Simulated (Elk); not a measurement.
Input and output of a self-consistent single point for Na2Se (Fm-3m, 3 atoms in the cell) (Elk).

Method: PBEsol, all-electron FP-LAPW, Elk's shipped species files, APW+lo basis with extra local orbitals (Elk).

The change in words: lattice scaled by 0.98. Reference geometry:
```
Na2Se
1.0
    0.00000     3.37977     3.37977
    3.37977     0.00000     3.37977
    3.37977     3.37977     0.00000
Na Se
2 1
Direct
  0.25000   0.25000   0.25000
  0.75000   0.75000   0.75000
  0.00000   0.00000   0.00000
```

Reference input (self-consistent single point, DFT, PBEsol, all-electron FP-LAPW, Elk's shipped species files, APW+lo basis with extra local orbitals): xctype = 22; rgkmax = 7.5; stype = 3; swidth = 0.00183747 Ha; ngridk = 7 7 7; gmaxvr = 14 1/bohr; nxlo = 2; lorbcnd = true; lmaxi = 3. This run's input differs from it in these lines:

```diff
@@ -28,5 +28,5 @@
 avec
-    0.0000000000    6.3868491129    6.3868491129
-    6.3868491129    0.0000000000    6.3868491129
-    6.3868491129    6.3868491129    0.0000000000
+    0.0000000000    6.2591130755    6.2591130755
+    6.2591130755    0.0000000000    6.2591130755
+    6.2591130755    6.2591130755    0.0000000000
```

Log, with long lists cut:

```
│ Self-consistent loop started │
│ Loop number : 1 │
 total energy                :     -2760.31802534
│ Loop number : 2 │
 total energy                :     -2760.18624138
RMS change in Kohn-Sham potential (target) :   0.6851665836     (  0.1000000000E-05)
Absolute change in total energy (target)   :   0.1317839650     (  0.1000000000E-03)
│ Loop number : 3 │
 total energy                :     -2758.12675157
RMS change in Kohn-Sham potential (target) :   0.4915564704     (  0.1000000000E-05)
Absolute change in total energy (target)   :    2.092435800     (  0.1000000000E-03)
│ Loop number : 4 │
   [... lines left out ...]
Absolute change in total energy (target)   :   0.9982363722E-03 (  0.1000000000E-03)
│ Loop number : 13 │
 total energy                :     -2752.87735934
RMS change in Kohn-Sham potential (target) :   0.3750615250E-06 (  0.1000000000E-05)
Absolute change in total energy (target)   :   0.2817780969E-03 (  0.1000000000E-03)
│ Loop number : 14 │
 total energy                :     -2752.87735511
RMS change in Kohn-Sham potential (target) :   0.1434970726E-06 (  0.1000000000E-05)
Absolute change in total energy (target)   :   0.7467127944E-04 (  0.1000000000E-03)
Convergence targets achieved

│ Loop number : 15 │

Energies :
 Fermi                       :     0.598419462949E-01
 total energy                :     -2752.87735562

Density of states at Fermi energy :   0.5591902885E-07
 (states/Hartree/unit cell)

Estimated indirect band gap :   0.7939689056E-01
 from k-point      1 to k-point      1
Estimated direct band gap   :   0.7939689056E-01
 at k-point      1

Charges :
 core                        :    22.00000000
 valence                     :    34.00000000
 interstitial                :    3.297509307
 muffin-tins (core leakage)
  species :    1 (Na)
   atom    1                 :    10.07841081     (  0.6661338148E-15)
   atom    2                 :    10.07841081     (  0.6661338148E-15)
  species :    2 (Se)
   atom    1                 :    32.54566908     (  0.5922773105E-04)
 total in muffin-tins        :    52.70249069
 total calculated charge     :    55.98860779
 total charge                :    56.00000000
 error                       :   0.1139220927E-01

│ Self-consistent loop stopped │
```

The run converged in 15 iterations. The count includes the last loop, which Elk runs after its targets are met. Against the reference run the free energy rises by 13.5 meV/atom and the gap on the mesh goes from 1.997 to 2.160 eV.

The starting cell comes from a database of computed structures (which also holds hypothetical and non-ambient phases and stackings), without a prior relaxation at this level. For this run, on top of that: lattice scaled by 0.98. Values depend on the basis (sphere radii, cutoffs, local orbitals), which need not be converged.
